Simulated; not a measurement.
A periodic model of molten Si15Al24O66: The frame is taken from the liquid, at a set temperature of 3000 K (mean kinetic temperature of the stretch 2868 K), run with the CHGNet potential and a short-range wall. O atoms were pushed apart under 1.9 Å during the dynamics, to hinder bonds among them. The volume is set by the preparation, not predicted. It is a model cell: composition and starting density were chosen by hand, and all elements were melted together. The stretch lasted under a few ps.

```yaml
crystal:
  lattice:
    - [10.87671, 0.00000, 0.00000]
    - [0.00000, 10.87671, 0.00000]
    - [0.00000, 0.00000, 10.87671]
  atoms:
    - { symbol: Si, position: [0.84141, 0.91722, 0.86659] }
    - { symbol: Si, position: [0.44847, 0.35835, 0.54851] }
    - { symbol: Si, position: [0.30498, 0.34817, 0.07252] }
    - { symbol: Si, position: [0.95939, 0.72576, 0.24813] }
    - { symbol: Si, position: [0.81449, 0.10820, 0.70217] }
    - { symbol: Si, position: [0.55177, 0.87478, 0.43769] }
    - { symbol: Si, position: [0.76456, 0.49675, 0.35393] }
    - { symbol: Si, position: [0.82946, 0.65562, 0.83833] }
    - { symbol: Si, position: [0.24518, 0.31284, 0.40017] }
    - { symbol: Si, position: [0.34299, 0.74184, 0.09492] }
    - { symbol: Si, position: [0.09667, 0.87476, 0.45750] }
    - { symbol: Si, position: [0.47997, 0.83991, 0.71595] }
    - { symbol: Si, position: [0.15757, 0.11392, 0.07023] }
    - { symbol: Si, position: [0.33726, 0.56686, 0.82454] }
    - { symbol: Si, position: [0.01332, 0.25963, 0.83942] }
    - { symbol: Al, position: [0.74280, 0.94041, 0.24126] }
    - { symbol: Al, position: [0.75299, 0.33212, 0.56917] }
    - { symbol: Al, position: [0.06333, 0.42525, 0.23391] }
    - { symbol: Al, position: [0.63186, 0.60677, 0.52833] }
    - { symbol: Al, position: [0.24005, 0.05793, 0.49257] }
    - { symbol: Al, position: [0.99279, 0.47739, 0.51597] }
    - { symbol: Al, position: [0.61582, 0.11840, 0.09276] }
    - { symbol: Al, position: [0.06196, 0.50413, 0.79996] }
    - { symbol: Al, position: [0.62252, 0.86074, 0.99594] }
    - { symbol: Al, position: [0.30053, 0.80736, 0.32601] }
    - { symbol: Al, position: [0.34009, 0.93982, 0.89667] }
    - { symbol: Al, position: [0.97086, 0.07195, 0.27122] }
    - { symbol: Al, position: [0.54986, 0.39773, 0.23394] }
    - { symbol: Al, position: [0.60598, 0.52610, 0.74445] }
    - { symbol: Al, position: [0.43323, 0.61899, 0.39993] }
    - { symbol: Al, position: [0.65660, 0.26515, 0.90796] }
    - { symbol: Al, position: [0.59172, 0.11376, 0.60917] }
    - { symbol: Al, position: [0.17990, 0.66387, 0.61231] }
    - { symbol: Al, position: [0.83523, 0.25341, 0.26255] }
    - { symbol: Al, position: [0.09254, 0.87644, 0.02233] }
    - { symbol: Al, position: [0.17062, 0.62552, 0.11231] }
    - { symbol: Al, position: [0.25106, 0.25215, 0.68830] }
    - { symbol: Al, position: [0.79256, 0.42279, 0.03060] }
    - { symbol: Al, position: [0.38410, 0.17208, 0.88755] }
    - { symbol: O, position: [0.56191, 0.24946, 0.53992] }
    - { symbol: O, position: [0.24528, 0.17147, 0.40521] }
    - { symbol: O, position: [0.00262, 0.00079, 0.45254] }
    - { symbol: O, position: [0.52466, 0.46787, 0.61167] }
    - { symbol: O, position: [0.55185, 0.96666, 0.55108] }
    - { symbol: O, position: [0.74310, 0.50922, 0.53560] }
    - { symbol: O, position: [0.88853, 0.16233, 0.81798] }
    - { symbol: O, position: [0.94931, 0.39595, 0.90265] }
    - { symbol: O, position: [0.21731, 0.48262, 0.82911] }
    - { symbol: O, position: [0.07483, 0.78977, 0.58430] }
    - { symbol: O, position: [0.83089, 0.10266, 0.19344] }
    - { symbol: O, position: [0.26007, 0.84047, 0.16740] }
    - { symbol: O, position: [0.27926, 0.08395, 0.65031] }
    - { symbol: O, position: [0.14985, 0.41500, 0.41316] }
    - { symbol: O, position: [0.31189, 0.31073, 0.93545] }
    - { symbol: O, position: [0.24430, 0.22107, 0.15961] }
    - { symbol: O, position: [0.91871, 0.44884, 0.38344] }
    - { symbol: O, position: [0.62679, 0.97132, 0.14456] }
    - { symbol: O, position: [0.28733, 0.66445, 0.72398] }
    - { symbol: O, position: [0.41720, 0.43200, 0.12690] }
    - { symbol: O, position: [0.51500, 0.89475, 0.85231] }
    - { symbol: O, position: [0.40219, 0.27042, 0.74140] }
    - { symbol: O, position: [0.22651, 0.93203, 0.40773] }
    - { symbol: O, position: [0.38482, 0.64614, 0.22681] }
    - { symbol: O, position: [0.00260, 0.75235, 0.06772] }
    - { symbol: O, position: [0.54144, 0.73111, 0.63453] }
    - { symbol: O, position: [0.69763, 0.50747, 0.20194] }
    - { symbol: O, position: [0.71572, 0.29002, 0.05171] }
    - { symbol: O, position: [0.78038, 0.60111, 0.97006] }
    - { symbol: O, position: [0.61228, 0.22960, 0.24094] }
    - { symbol: O, position: [0.11288, 0.99631, 0.13972] }
    - { symbol: O, position: [0.35048, 0.90215, 0.71508] }
    - { symbol: O, position: [0.06475, 0.55007, 0.62833] }
    - { symbol: O, position: [0.59533, 0.49259, 0.38501] }
    - { symbol: O, position: [0.06994, 0.17018, 0.96715] }
    - { symbol: O, position: [0.98341, 0.90153, 0.90972] }
    - { symbol: O, position: [0.74414, 0.31127, 0.39974] }
    - { symbol: O, position: [0.48030, 0.77272, 0.04053] }
    - { symbol: O, position: [0.00548, 0.23236, 0.28178] }
    - { symbol: O, position: [0.69358, 0.93784, 0.40134] }
    - { symbol: O, position: [0.53677, 0.16510, 0.95144] }
    - { symbol: O, position: [0.29596, 0.70308, 0.46725] }
    - { symbol: O, position: [0.61476, 0.74364, 0.40952] }
    - { symbol: O, position: [0.17430, 0.44634, 0.11929] }
    - { symbol: O, position: [0.07098, 0.59708, 0.23176] }
    - { symbol: O, position: [0.30901, 0.32675, 0.55939] }
    - { symbol: O, position: [0.86906, 0.64372, 0.32966] }
    - { symbol: O, position: [0.96136, 0.62269, 0.82791] }
    - { symbol: O, position: [0.78087, 0.15468, 0.55966] }
    - { symbol: O, position: [0.09806, 0.27765, 0.72095] }
    - { symbol: O, position: [0.90112, 0.38488, 0.15502] }
    - { symbol: O, position: [0.73813, 0.61813, 0.73946] }
    - { symbol: O, position: [0.07116, 0.74535, 0.35356] }
    - { symbol: O, position: [0.27568, 0.08655, 0.97517] }
    - { symbol: O, position: [0.71916, 0.00655, 0.96784] }
    - { symbol: O, position: [0.81588, 0.95398, 0.71701] }
    - { symbol: O, position: [0.38463, 0.38013, 0.37557] }
    - { symbol: O, position: [0.66508, 0.39157, 0.81683] }
    - { symbol: O, position: [0.28917, 0.63118, 0.99353] }
    - { symbol: O, position: [0.47958, 0.57366, 0.84387] }
    - { symbol: O, position: [0.23010, 0.84939, 0.94633] }
    - { symbol: O, position: [0.90684, 0.36038, 0.60082] }
    - { symbol: O, position: [0.66838, 0.14386, 0.74052] }
    - { symbol: O, position: [0.85135, 0.84234, 0.20430] }
    - { symbol: O, position: [0.43693, 0.88205, 0.35668] }
    - { symbol: O, position: [0.75874, 0.79310, 0.87919] }
```

The numbers are results of PBE, scalar-relativistic without spin-orbit coupling (plane waves to 420 eV, PAW), not measurements. Sampling: the zone centre alone; Fermi-Dirac width 0.1 eV; no spin polarisation.

### Question
What static pressure (without the ions' kinetic part) does the frame have on this sampling and cutoff?

### Answer
0.51 GPa

### Question
What forces act on the atoms?

### Answer

| atom | Fx | Fy | Fz |
|---|---|---|---|
| Si1 | -0.59 | 2.83 | 1.11 |
| Si2 | 4.11 | -2.60 | -1.72 |
| Si3 | -2.15 | 1.74 | 4.38 |
| Si4 | -0.67 | -0.54 | -2.46 |
| Si5 | -2.13 | -1.31 | -1.80 |
| Si6 | 6.45 | 1.99 | -1.38 |
| Si7 | 1.85 | -0.63 | -1.80 |
| Si8 | -4.54 | -0.07 | 6.26 |
| Si9 | 4.27 | 1.22 | 1.26 |
| Si10 | 7.39 | -0.75 | -2.11 |
| Si11 | -6.14 | -3.41 | 0.64 |
| Si12 | 0.81 | -0.31 | -1.28 |
| Si13 | 2.88 | 5.49 | -0.28 |
| Si14 | -1.91 | 2.14 | 1.42 |
| Si15 | -3.49 | -0.99 | 4.16 |
| Al16 | -0.43 | 1.68 | 3.61 |
| Al17 | 1.64 | -0.89 | -2.84 |
| Al18 | -4.60 | -0.23 | 1.01 |
| Al19 | -2.57 | 4.54 | -1.57 |
| Al20 | 0.68 | -1.16 | 6.27 |
| Al21 | -2.01 | -3.94 | -0.08 |
| Al22 | 1.67 | 2.78 | 1.70 |
| Al23 | -2.22 | -0.38 | -0.32 |
| Al24 | -0.61 | 0.97 | -0.57 |
| Al25 | -0.13 | -0.86 | 0.35 |
| Al26 | 0.76 | -1.35 | -2.90 |
| Al27 | 1.93 | -0.41 | 1.46 |
| Al28 | 1.16 | -0.70 | -0.14 |
| Al29 | 0.01 | -1.14 | 4.22 |
| Al30 | -0.35 | 0.15 | -2.91 |
| Al31 | -0.56 | -0.97 | -3.53 |
| Al32 | 0.83 | -1.33 | -1.96 |
| Al33 | -0.47 | 2.71 | -2.13 |
| Al34 | -1.13 | 3.29 | -0.13 |
| Al35 | -1.26 | -1.34 | -0.31 |
| Al36 | -3.49 | -3.32 | -0.73 |
| Al37 | 1.24 | -2.56 | 0.18 |
| Al38 | 3.07 | 5.60 | 1.64 |
| Al39 | 1.47 | 4.57 | -0.89 |
| O40 | -2.38 | 2.78 | -0.44 |
| O41 | -0.30 | 2.06 | -3.49 |
| O42 | 1.72 | -0.89 | -2.30 |
| O43 | -0.76 | 2.25 | 0.26 |
| O44 | -2.13 | 1.34 | 4.87 |
| O45 | 3.41 | -1.51 | -0.70 |
| O46 | 2.26 | 1.76 | -0.07 |
| O47 | 3.01 | -2.28 | -2.65 |
| O48 | -0.71 | -1.17 | 0.02 |
| O49 | 1.97 | 1.36 | -1.01 |
| O50 | -0.03 | -1.86 | 1.72 |
| O51 | -0.27 | -1.37 | 1.28 |
| O52 | -2.17 | 2.51 | -2.09 |
| O53 | -3.35 | 1.83 | -1.25 |
| O54 | 0.12 | -0.50 | -0.13 |
| O55 | -0.47 | 0.07 | -1.60 |
| O56 | -0.36 | 0.26 | -2.27 |
| O57 | -3.40 | -2.49 | 0.06 |
| O58 | 1.25 | 0.01 | 0.33 |
| O59 | 1.11 | -2.22 | 0.46 |
| O60 | 1.14 | 0.15 | 1.35 |
| O61 | 0.74 | -1.61 | 1.56 |
| O62 | -0.39 | -1.75 | -0.52 |
| O63 | -1.65 | 1.90 | 1.33 |
| O64 | 2.83 | -2.42 | 3.73 |
| O65 | -0.09 | -0.39 | 0.63 |
| O66 | 0.02 | -2.23 | 0.56 |
| O67 | -0.92 | -1.97 | -1.94 |
| O68 | -0.13 | -3.71 | 1.26 |
| O69 | -1.70 | 0.17 | -2.34 |
| O70 | -2.50 | 0.19 | 1.45 |
| O71 | -1.27 | -0.49 | 1.01 |
| O72 | 2.53 | 0.61 | 1.70 |
| O73 | -3.44 | 1.60 | 0.17 |
| O74 | -1.48 | 1.81 | -1.78 |
| O75 | -2.18 | 1.95 | -1.79 |
| O76 | 1.38 | 1.98 | -1.81 |
| O77 | 0.15 | 1.39 | 0.36 |
| O78 | 0.41 | -1.48 | 0.40 |
| O79 | -0.38 | 0.42 | -2.91 |
| O80 | -1.66 | -0.49 | 0.97 |
| O81 | 1.02 | -1.84 | -0.50 |
| O82 | -1.56 | -5.19 | 1.78 |
| O83 | 2.60 | -1.12 | -1.77 |
| O84 | -0.77 | -1.56 | -1.18 |
| O85 | -4.06 | 0.68 | -0.33 |
| O86 | -3.51 | -1.08 | 0.95 |
| O87 | 5.87 | 0.38 | -1.15 |
| O88 | 0.51 | -0.54 | 1.49 |
| O89 | 0.37 | 0.22 | 0.98 |
| O90 | 0.49 | -0.22 | 0.22 |
| O91 | -3.43 | -1.15 | -4.45 |
| O92 | 1.21 | 6.41 | 1.95 |
| O93 | 2.95 | -3.03 | -1.87 |
| O94 | 2.69 | -2.05 | -3.01 |
| O95 | 1.18 | 1.14 | 1.09 |
| O96 | 1.80 | 0.49 | 0.35 |
| O97 | -0.05 | 0.16 | -0.59 |
| O98 | -0.47 | 0.81 | 1.64 |
| O99 | 0.69 | -0.81 | -0.58 |
| O100 | -0.55 | -0.84 | 0.47 |
| O101 | 1.01 | 0.63 | 1.11 |
| O102 | -0.34 | 0.57 | 3.64 |
| O103 | 3.26 | -1.33 | 0.62 |
| O104 | -1.67 | 0.34 | -1.50 |
| O105 | 0.05 | 0.84 | 0.41 |
(forces in eV/Å)
